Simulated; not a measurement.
Structure of silicon, C interstitial (periodic cell): The frame is taken from a snapshot of dynamics held at 500 K (mean kinetic temperature of the stretch 544 K), run with the CHGNet potential and a short-range wall. The name is that of the starting crystal, which the dynamics can distort; the cell is held at a set size, which can lie a per cent or two off the relaxed lattice, and any defect was built in by hand and is neutral. The stretch lasted under a few ps.

```
CSi64
1.0
   10.83733     0.00000     0.00000
    0.00000    10.83733     0.00000
    0.00000     0.00000    10.83733
Si C
64 1
Direct
  0.02431   0.99717   0.22963
  0.14310   0.37685   0.14207
  0.00376   0.25163   0.00815
  0.13778   0.13681   0.37245
  0.25198   0.98985   0.01863
  0.36951   0.39599   0.38510
  0.27409   0.26058   0.24776
  0.36258   0.12862   0.11855
  0.98594   0.99081   0.75244
  0.12639   0.36806   0.64081
  0.98864   0.24700   0.51695
  0.12554   0.10498   0.88715
  0.25716   0.00176   0.49268
  0.36762   0.35934   0.88181
  0.24810   0.23332   0.76195
  0.37856   0.13043   0.61985
  0.00099   0.49571   0.27120
  0.13328   0.85787   0.12478
  0.01816   0.74233   0.98281
  0.12724   0.62614   0.39801
  0.25938   0.48369   0.00086
  0.38216   0.86415   0.38157
  0.25370   0.73771   0.26520
  0.38439   0.61830   0.12715
  0.99020   0.50634   0.75334
  0.11618   0.89794   0.62426
  0.97816   0.74429   0.50729
  0.14647   0.63048   0.88099
  0.24094   0.49105   0.52533
  0.36457   0.87024   0.88113
  0.25110   0.76118   0.74364
  0.38249   0.61535   0.62364
  0.48529   0.99551   0.24171
  0.61867   0.39316   0.12651
  0.50317   0.23900   0.00199
  0.60651   0.14056   0.35146
  0.75704   0.99226   0.00692
  0.87230   0.36860   0.38212
  0.75571   0.25992   0.23394
  0.88161   0.11648   0.11021
  0.49280   0.01122   0.75170
  0.61364   0.38064   0.62145
  0.49668   0.25145   0.49697
  0.62203   0.12664   0.88228
  0.72864   0.97431   0.42991
  0.86877   0.37361   0.88924
  0.73118   0.26609   0.76788
  0.84418   0.12738   0.64003
  0.50551   0.51122   0.25437
  0.63066   0.86409   0.13187
  0.48904   0.75580   0.99832
  0.64106   0.62849   0.36666
  0.76251   0.52014   0.01269
  0.90299   0.86715   0.36060
  0.77300   0.74497   0.24217
  0.91283   0.63947   0.12236
  0.49303   0.49916   0.74609
  0.62841   0.88794   0.62913
  0.51753   0.75275   0.49470
  0.62705   0.60968   0.88585
  0.76453   0.52073   0.49025
  0.86278   0.86059   0.86536
  0.73165   0.72529   0.75179
  0.86345   0.61768   0.62459
  0.74448   0.00145   0.59606
```

These are PBE, scalar-relativistic without spin-orbit coupling (plane waves to 420 eV, PAW) values and carry that method's errors. Sampling: a 2×2×2 Γ-centred mesh; Fermi-Dirac width 0.02 eV; no spin polarisation.

What static pressure (without the ions' kinetic part) does the frame have on this sampling and cutoff?

3.75 GPa

Predict the force on each atom.


```json
[
 {"atom": "Si1", "Fx": "-0.89", "Fy": "1.23", "Fz": "1.56"},
 {"atom": "Si2", "Fx": "-2.41", "Fy": "0.35", "Fz": "-0.77"},
 {"atom": "Si3", "Fx": "1.29", "Fy": "0.27", "Fz": "-0.49"},
 {"atom": "Si4", "Fx": "-0.78", "Fy": "-0.29", "Fz": "-0.23"},
 {"atom": "Si5", "Fx": "-0.51", "Fy": "-0.10", "Fz": "-1.56"},
 {"atom": "Si6", "Fx": "1.16", "Fy": "-0.86", "Fz": "-0.36"},
 {"atom": "Si7", "Fx": "-0.90", "Fy": "-0.20", "Fz": "1.77"},
 {"atom": "Si8", "Fx": "1.80", "Fy": "-0.48", "Fz": "0.43"},
 {"atom": "Si9", "Fx": "-0.28", "Fy": "1.89", "Fz": "0.69"},
 {"atom": "Si10", "Fx": "-1.74", "Fy": "-0.85", "Fz": "1.15"},
 {"atom": "Si11", "Fx": "0.56", "Fy": "-0.67", "Fz": "-0.80"},
 {"atom": "Si12", "Fx": "-1.04", "Fy": "0.39", "Fz": "-0.28"},
 {"atom": "Si13", "Fx": "-0.34", "Fy": "0.07", "Fz": "0.45"},
 {"atom": "Si14", "Fx": "1.77", "Fy": "-0.06", "Fz": "-1.32"},
 {"atom": "Si15", "Fx": "-0.34", "Fy": "-0.10", "Fz": "-0.59"},
 {"atom": "Si16", "Fx": "-0.91", "Fy": "-0.40", "Fz": "0.38"},
 {"atom": "Si17", "Fx": "1.30", "Fy": "0.53", "Fz": "-1.08"},
 {"atom": "Si18", "Fx": "0.26", "Fy": "-0.88", "Fz": "0.32"},
 {"atom": "Si19", "Fx": "-1.15", "Fy": "2.45", "Fz": "0.27"},
 {"atom": "Si20", "Fx": "-0.85", "Fy": "-0.54", "Fz": "-0.05"},
 {"atom": "Si21", "Fx": "-0.58", "Fy": "1.84", "Fz": "0.89"},
 {"atom": "Si22", "Fx": "-0.53", "Fy": "0.85", "Fz": "-0.69"},
 {"atom": "Si23", "Fx": "0.08", "Fy": "-0.12", "Fz": "-0.82"},
 {"atom": "Si24", "Fx": "-1.38", "Fy": "0.75", "Fz": "-0.48"},
 {"atom": "Si25", "Fx": "1.32", "Fy": "-0.75", "Fz": "1.01"},
 {"atom": "Si26", "Fx": "0.51", "Fy": "-2.07", "Fz": "-0.98"},
 {"atom": "Si27", "Fx": "2.61", "Fy": "1.07", "Fz": "0.69"},
 {"atom": "Si28", "Fx": "0.31", "Fy": "-2.13", "Fz": "-2.03"},
 {"atom": "Si29", "Fx": "0.47", "Fy": "1.11", "Fz": "-1.41"},
 {"atom": "Si30", "Fx": "0.72", "Fy": "1.84", "Fz": "-0.95"},
 {"atom": "Si31", "Fx": "-0.34", "Fy": "-0.72", "Fz": "-0.91"},
 {"atom": "Si32", "Fx": "-0.69", "Fy": "2.55", "Fz": "-0.26"},
 {"atom": "Si33", "Fx": "0.66", "Fy": "0.02", "Fz": "0.02"},
 {"atom": "Si34", "Fx": "1.06", "Fy": "-1.33", "Fz": "-0.82"},
 {"atom": "Si35", "Fx": "-0.60", "Fy": "1.83", "Fz": "1.01"},
 {"atom": "Si36", "Fx": "0.89", "Fy": "-0.68", "Fz": "-0.57"},
 {"atom": "Si37", "Fx": "-1.50", "Fy": "-0.71", "Fz": "-1.44"},
 {"atom": "Si38", "Fx": "-0.11", "Fy": "0.02", "Fz": "-0.14"},
 {"atom": "Si39", "Fx": "-0.46", "Fy": "-0.74", "Fz": "0.28"},
 {"atom": "Si40", "Fx": "0.33", "Fy": "0.77", "Fz": "1.90"},
 {"atom": "Si41", "Fx": "0.02", "Fy": "-1.30", "Fz": "0.70"},
 {"atom": "Si42", "Fx": "1.50", "Fy": "0.29", "Fz": "-0.45"},
 {"atom": "Si43", "Fx": "0.13", "Fy": "0.99", "Fz": "-0.32"},
 {"atom": "Si44", "Fx": "1.01", "Fy": "-1.59", "Fz": "-0.38"},
 {"atom": "Si45", "Fx": "0.15", "Fy": "0.76", "Fz": "0.17"},
 {"atom": "Si46", "Fx": "0.51", "Fy": "0.94", "Fz": "-0.25"},
 {"atom": "Si47", "Fx": "0.44", "Fy": "-0.08", "Fz": "-0.97"},
 {"atom": "Si48", "Fx": "0.88", "Fy": "-0.30", "Fz": "1.01"},
 {"atom": "Si49", "Fx": "-0.24", "Fy": "-0.62", "Fz": "1.23"},
 {"atom": "Si50", "Fx": "-0.62", "Fy": "0.78", "Fz": "-0.47"},
 {"atom": "Si51", "Fx": "2.04", "Fy": "-1.31", "Fz": "0.55"},
 {"atom": "Si52", "Fx": "-0.23", "Fy": "0.96", "Fz": "-0.29"},
 {"atom": "Si53", "Fx": "0.48", "Fy": "-1.29", "Fz": "0.63"},
 {"atom": "Si54", "Fx": "-0.95", "Fy": "1.12", "Fz": "-0.96"},
 {"atom": "Si55", "Fx": "-0.42", "Fy": "0.30", "Fz": "-0.10"},
 {"atom": "Si56", "Fx": "-1.51", "Fy": "-2.11", "Fz": "1.10"},
 {"atom": "Si57", "Fx": "0.46", "Fy": "-1.27", "Fz": "2.38"},
 {"atom": "Si58", "Fx": "-0.15", "Fy": "-0.60", "Fz": "1.65"},
 {"atom": "Si59", "Fx": "0.25", "Fy": "-0.35", "Fz": "0.48"},
 {"atom": "Si60", "Fx": "-2.17", "Fy": "0.66", "Fz": "-0.23"},
 {"atom": "Si61", "Fx": "-2.39", "Fy": "-3.89", "Fz": "-0.75"},
 {"atom": "Si62", "Fx": "0.38", "Fy": "-0.57", "Fz": "0.66"},
 {"atom": "Si63", "Fx": "0.29", "Fy": "1.86", "Fz": "-0.57"},
 {"atom": "Si64", "Fx": "1.28", "Fy": "1.42", "Fz": "2.41"},
 {"atom": "C65", "Fx": "0.09", "Fy": "0.05", "Fz": "-1.03"}
]
```
(forces in eV/Å)
